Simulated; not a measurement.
Consider ZnSnP2 in the chalcopyrite structure (space group I-42d, No. 122; a = 5.7024 Å, c = 11.4360 Å).

(Cell as relaxed with PBE.)

Levels (PAW, earlier PAW set): PBE (420 eV, no spin-orbit coupling); r2SCAN (500 eV, no spin-orbit coupling).

Each level relaxes its own structure.

```json
[
 {"base": "volume per atom", "PBE": "23.24 Å³", "r2SCAN": "22.61 Å³"},
 {"base": "lattice parameter a", "PBE": "5.702 Å", "r2SCAN": "5.651 Å"},
 {"base": "band gap", "PBE": "0.68 eV", "r2SCAN": "1.24 eV"}
]
```

Now apply this change: cell and atoms relaxed at a pressure of 4.2 GPa.

```json
[
 {"quantity": "gap character", "PBE": "direct at Γ", "r2SCAN": "?"},
 {"quantity": "shift of the gap caused by the change", "PBE": "+0.27 eV", "r2SCAN": "?"},
 {"quantity": "volume per atom", "PBE": "21.96 Å³", "r2SCAN": "?"},
 {"quantity": "band gap", "PBE": "0.95 eV", "r2SCAN": "?"}
]
```

### Question
Predict the r2SCAN column.

### Answer

- gap character, r2SCAN: indirect, Γ → M–S (33 % along)
- shift of the gap caused by the change, r2SCAN: +0.23 eV
- volume per atom, r2SCAN: 21.48 Å³
- band gap, r2SCAN: 1.47 eV

They disagree on the gap character; PBE's shift of the gap caused by the change lies 0.047 eV above r2SCAN's; PBE's volume per atom lies 0.48 Å³ above r2SCAN's (2.2 %); PBE's band gap lies 0.52 eV below r2SCAN's. Neither level is exact; r2SCAN is the comparison here, not a measurement.

Load acts through the strain it causes; cell and atoms are relaxed under it. No phonon test of stability was made.
